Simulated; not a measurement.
Defect: interstitial H in polar orthorhombic ZrO2 with all lengths changed by +1 %, charge state +1. Method: PBE, PAW (plane waves to 420 eV).

Cell of 96 host sites held at the strained lattice (strain from the relaxed PBE one, atoms relaxed); the Γ point alone; Fermi-Dirac width 0.01 eV, spin-restricted; finite-size errors left in. Energies are static. The host's phase is taken as given; its stability against other phases was not computed. The charge state is imposed; whether it is stable for some Fermi level was not computed. Sites that were not tried may lie lower.

Barriers: single points on a 2×2×2 k-point mesh shifted by half a step at the bands' geometries.

Relaxed starting cell (atoms counted from 1):

```yaml
crystal:
  lattice:
    - [10.75406, 0.00000, 0.00000]
    - [0.00000, 10.29786, 0.00000]
    - [0.00000, 0.00000, 10.35898]
  atoms:
    - { symbol: Zr, position: [0.26622, 0.36943, 0.12683] }
    - { symbol: Zr, position: [0.26508, 0.36933, 0.63075] }
    - { symbol: Zr, position: [0.26442, 0.86797, 0.13107] }
    - { symbol: Zr, position: [0.27146, 0.85078, 0.63444] }
    - { symbol: Zr, position: [0.76357, 0.36866, 0.13195] }
    - { symbol: Zr, position: [0.76393, 0.36967, 0.63249] }
    - { symbol: Zr, position: [0.76453, 0.86816, 0.13143] }
    - { symbol: Zr, position: [0.76702, 0.86684, 0.63147] }
    - { symbol: Zr, position: [0.48541, 0.36844, 0.38072] }
    - { symbol: Zr, position: [0.48507, 0.36617, 0.87896] }
    - { symbol: Zr, position: [0.48561, 0.86823, 0.38086] }
    - { symbol: Zr, position: [0.48455, 0.86872, 0.88169] }
    - { symbol: Zr, position: [0.98359, 0.36936, 0.38189] }
    - { symbol: Zr, position: [0.98400, 0.37056, 0.88297] }
    - { symbol: Zr, position: [0.98550, 0.86889, 0.37997] }
    - { symbol: Zr, position: [0.98482, 0.86907, 0.88199] }
    - { symbol: Zr, position: [0.23562, 0.13870, 0.36648] }
    - { symbol: Zr, position: [0.23382, 0.12976, 0.88155] }
    - { symbol: Zr, position: [0.23462, 0.63062, 0.37830] }
    - { symbol: Zr, position: [0.23462, 0.62881, 0.88387] }
    - { symbol: Zr, position: [0.73488, 0.13228, 0.38093] }
    - { symbol: Zr, position: [0.73476, 0.13140, 0.88228] }
    - { symbol: Zr, position: [0.73566, 0.63362, 0.37973] }
    - { symbol: Zr, position: [0.73416, 0.63200, 0.88179] }
    - { symbol: Zr, position: [0.01251, 0.13349, 0.12939] }
    - { symbol: Zr, position: [0.00835, 0.13695, 0.63372] }
    - { symbol: Zr, position: [0.01303, 0.63311, 0.13141] }
    - { symbol: Zr, position: [0.01588, 0.63263, 0.63053] }
    - { symbol: Zr, position: [0.51543, 0.13104, 0.13015] }
    - { symbol: Zr, position: [0.51822, 0.12928, 0.63135] }
    - { symbol: Zr, position: [0.51423, 0.63189, 0.13062] }
    - { symbol: Zr, position: [0.51877, 0.62935, 0.62874] }
    - { symbol: O, position: [0.42971, 0.47136, 0.05135] }
    - { symbol: O, position: [0.43202, 0.46619, 0.55397] }
    - { symbol: O, position: [0.42992, 0.97066, 0.05286] }
    - { symbol: O, position: [0.43132, 0.96641, 0.55619] }
    - { symbol: O, position: [0.92973, 0.47107, 0.05388] }
    - { symbol: O, position: [0.93130, 0.47054, 0.55494] }
    - { symbol: O, position: [0.92986, 0.97081, 0.05435] }
    - { symbol: O, position: [0.93721, 0.97188, 0.55351] }
    - { symbol: O, position: [0.31911, 0.46995, 0.30192] }
    - { symbol: O, position: [0.31826, 0.46854, 0.80347] }
    - { symbol: O, position: [0.31941, 0.97136, 0.30370] }
    - { symbol: O, position: [0.31819, 0.96844, 0.80280] }
    - { symbol: O, position: [0.81841, 0.47090, 0.30362] }
    - { symbol: O, position: [0.81821, 0.47135, 0.80409] }
    - { symbol: O, position: [0.82017, 0.97051, 0.30438] }
    - { symbol: O, position: [0.81925, 0.97141, 0.80279] }
    - { symbol: O, position: [0.07114, 0.03151, 0.30602] }
    - { symbol: O, position: [0.06731, 0.02993, 0.80521] }
    - { symbol: O, position: [0.06823, 0.53110, 0.30498] }
    - { symbol: O, position: [0.06892, 0.52785, 0.80244] }
    - { symbol: O, position: [0.56951, 0.02925, 0.30384] }
    - { symbol: O, position: [0.56978, 0.02862, 0.80464] }
    - { symbol: O, position: [0.56859, 0.52912, 0.30377] }
    - { symbol: O, position: [0.56928, 0.52775, 0.80170] }
    - { symbol: O, position: [0.17989, 0.03032, 0.05566] }
    - { symbol: O, position: [0.19068, 0.03419, 0.56316] }
    - { symbol: O, position: [0.17849, 0.52920, 0.05343] }
    - { symbol: O, position: [0.18102, 0.52999, 0.55233] }
    - { symbol: O, position: [0.67985, 0.02924, 0.05417] }
    - { symbol: O, position: [0.68331, 0.02855, 0.55407] }
    - { symbol: O, position: [0.67963, 0.52947, 0.05383] }
    - { symbol: O, position: [0.68135, 0.52941, 0.55195] }
    - { symbol: O, position: [0.13946, 0.26821, 0.24948] }
    - { symbol: O, position: [0.14296, 0.26064, 0.75129] }
    - { symbol: O, position: [0.14009, 0.76498, 0.25580] }
    - { symbol: O, position: [0.14341, 0.76032, 0.75729] }
    - { symbol: O, position: [0.63992, 0.26432, 0.25537] }
    - { symbol: O, position: [0.64200, 0.26284, 0.75540] }
    - { symbol: O, position: [0.64074, 0.76416, 0.25476] }
    - { symbol: O, position: [0.64284, 0.76302, 0.75419] }
    - { symbol: O, position: [0.10743, 0.26355, 0.00224] }
    - { symbol: O, position: [0.10629, 0.26030, 0.50136] }
    - { symbol: O, position: [0.10734, 0.76430, 0.00634] }
    - { symbol: O, position: [0.11444, 0.76974, 0.50768] }
    - { symbol: O, position: [0.60762, 0.26390, 0.00521] }
    - { symbol: O, position: [0.60693, 0.26272, 0.50492] }
    - { symbol: O, position: [0.60710, 0.76399, 0.00492] }
    - { symbol: O, position: [0.61147, 0.76450, 0.50444] }
    - { symbol: O, position: [0.35825, 0.23538, 0.00408] }
    - { symbol: O, position: [0.35379, 0.22999, 0.50567] }
    - { symbol: O, position: [0.35736, 0.73564, 0.00522] }
    - { symbol: O, position: [0.36377, 0.72785, 0.50508] }
    - { symbol: O, position: [0.85762, 0.23540, 0.00767] }
    - { symbol: O, position: [0.85645, 0.23659, 0.50808] }
    - { symbol: O, position: [0.85721, 0.73611, 0.00582] }
    - { symbol: O, position: [0.86212, 0.73582, 0.50508] }
    - { symbol: O, position: [0.38887, 0.23487, 0.25458] }
    - { symbol: O, position: [0.39250, 0.23355, 0.75361] }
    - { symbol: O, position: [0.39057, 0.73650, 0.25520] }
    - { symbol: O, position: [0.39270, 0.73373, 0.75449] }
    - { symbol: O, position: [0.89052, 0.23527, 0.25750] }
    - { symbol: O, position: [0.89065, 0.23747, 0.75785] }
    - { symbol: O, position: [0.89017, 0.73594, 0.25554] }
    - { symbol: O, position: [0.89349, 0.73675, 0.75524] }
    - { symbol: H, position: [0.25672, 0.09137, 0.59572] }
```
Cell charge +1.

End state 1 differs by these moves (Å; atoms that move under 0.08 Å are left out):

```
atom  element     Δx     Δy     Δz
----  -------  -----  -----  -----
4          Zr  -0.16   0.05   0.03
11         Zr   0.01  -0.04  -0.09
17         Zr  -0.04  -0.03   0.07
26         Zr   0.10  -0.05  -0.03
30         Zr   0.10   0.17   0.05
36          O   0.01   0.11   0.00
58          O   0.02  -0.08  -0.13
76          O  -0.09  -0.07   0.02
78          O   0.08   0.10   0.01
82          O   0.09   0.02  -0.01
84          O  -0.08   0.12  -0.01
97          H   1.06  -0.64  -0.58
```

### Question
Predict the forward and backward barriers to end state 1 from PBE, PAW.

### Answer
forward 0.36 eV, backward 0.21 eV; at the saddle point atom 97 has neighbours O at 1.19, O at 1.26; Zr at 2.14 Å. The saddle point's order was not checked.

End state 2 differs by these moves (Å; atoms that move under 0.08 Å are left out):

```csv
atom,element,Δx,Δy,Δz
4,Zr,0.07,0.04,0.02
15,Zr,-0.04,-0.05,-0.07
26,Zr,-0.02,0.07,0.04
58,O,-0.10,-0.12,-0.08
97,H,-1.63,-1.24,-0.58
```

### Question
Give the forward and backward barriers to end state 2 at the level PBE, PAW.

### Answer
forward 0.83 eV, backward 0.68 eV; at the saddle point atom 97 has neighbours O at 1.00, O at 1.88, O at 1.93; Zr at 2.14, Zr at 2.19 Å. The saddle point's order was not checked.
